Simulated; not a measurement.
Start of a relaxation of antipolar orthorhombic HfO2 with Ba and one O vacancy, 48 sites, prepared with a machine-learned potential:

```
CELL_PARAMETERS angstrom
     10.21160     0.00000     0.00000
      0.00000    10.09349     0.00000
      0.00000     0.00000     5.26872
ATOMIC_POSITIONS crystal
  Ba 0.36550 0.15764 0.49966
  Hf 0.87683 0.11517 0.46012
  Hf 0.12330 0.88224 0.53082
  Hf 0.61601 0.88976 0.53733
  Hf 0.37153 0.88443 0.98146
  Hf 0.87253 0.88718 0.96363
  Hf 0.12503 0.11180 0.02298
  Hf 0.62930 0.10942 0.03856
  Hf 0.10625 0.39330 0.53206
  Hf 0.63590 0.38793 0.53840
  Hf 0.36916 0.61955 0.47784
  Hf 0.86614 0.62405 0.46856
  Hf 0.11917 0.61363 0.03950
  Hf 0.62314 0.62292 0.03805
  Hf 0.38862 0.39777 0.99039
  Hf 0.87567 0.38364 0.96503
  O  0.49598 0.47624 0.28447
  O  0.98969 0.48001 0.26526
  O  0.99738 0.52878 0.74536
  O  0.50184 0.52485 0.75449
  O  0.25429 0.49077 0.74987
  O  0.75125 0.52383 0.76145
  O  0.24490 0.47066 0.25143
  O  0.74619 0.48370 0.23413
  O  0.23710 0.99862 0.76357
  O  0.75046 0.02421 0.73214
  O  0.24064 0.96797 0.24762
  O  0.75184 0.97872 0.25711
  O  0.99698 0.98121 0.23986
  O  0.50476 0.97346 0.24990
  O  0.50553 0.00616 0.79191
  O  0.99670 0.02317 0.75435
  O  0.82299 0.29597 0.61561
  O  0.18603 0.70349 0.37630
  O  0.68620 0.71361 0.37944
  O  0.43482 0.70352 0.13498
  O  0.94163 0.71501 0.13158
  O  0.05699 0.29188 0.86874
  O  0.55500 0.28346 0.84934
  O  0.08143 0.21102 0.37970
  O  0.59553 0.22348 0.34644
  O  0.43985 0.78407 0.63454
  O  0.93838 0.79108 0.62884
  O  0.19502 0.76399 0.85809
  O  0.69402 0.78756 0.87673
  O  0.30393 0.22216 0.01067
  O  0.82621 0.20778 0.11463
```

All values below come from PBE (plane waves to 420 eV, PAW). Scalar-relativistic, without spin–orbit coupling. Its k-point mesh 2×2×4, Fermi–Dirac width 0.01 eV.

Held fixed: nothing of the cell; free forces relaxed under 0.03 eV/Å.

What does it relax into, and how much energy is released?

The energy falls by 0.433 eV, and the end has space group P1.

```
CELL_PARAMETERS angstrom
     10.35187     0.01111    -0.12312
      0.01098    10.16152     0.01884
     -0.06353     0.00984     5.33325
ATOMIC_POSITIONS crystal
  Ba 0.36908 0.15556 0.50150
  Hf 0.87291 0.11370 0.46629
  Hf 0.12405 0.88438 0.54100
  Hf 0.61106 0.88632 0.53786
  Hf 0.37306 0.88577 0.98006
  Hf 0.86859 0.89167 0.96752
  Hf 0.12543 0.10853 0.03631
  Hf 0.62671 0.11036 0.04162
  Hf 0.09553 0.38000 0.55789
  Hf 0.63575 0.38862 0.53568
  Hf 0.37239 0.61600 0.44936
  Hf 0.86704 0.62406 0.48228
  Hf 0.10594 0.63289 0.05480
  Hf 0.62549 0.62252 0.03859
  Hf 0.38862 0.39462 0.96510
  Hf 0.87499 0.38363 0.97926
  O  0.49838 0.47426 0.26932
  O  0.99323 0.48173 0.28077
  O  0.00294 0.52864 0.76364
  O  0.50178 0.53110 0.74663
  O  0.28056 0.42872 0.62416
  O  0.75303 0.52251 0.76907
  O  0.25589 0.50906 0.13486
  O  0.74818 0.48316 0.24037
  O  0.23579 0.00481 0.76648
  O  0.74672 0.02435 0.73325
  O  0.24002 0.96594 0.25317
  O  0.74975 0.97808 0.26097
  O  0.99497 0.98006 0.24919
  O  0.50351 0.97814 0.25072
  O  0.50483 0.00567 0.79234
  O  0.99420 0.02385 0.76450
  O  0.82454 0.29616 0.62364
  O  0.18554 0.70436 0.39559
  O  0.68795 0.71305 0.38501
  O  0.44700 0.71361 0.14154
  O  0.93189 0.72118 0.15649
  O  0.05198 0.28771 0.88401
  O  0.55663 0.28304 0.83912
  O  0.07491 0.20697 0.38484
  O  0.59534 0.22469 0.34356
  O  0.43588 0.78355 0.63236
  O  0.94227 0.78756 0.65247
  O  0.19684 0.76990 0.86797
  O  0.69407 0.78707 0.87715
  O  0.30062 0.22424 0.03165
  O  0.82180 0.20907 0.12298
```
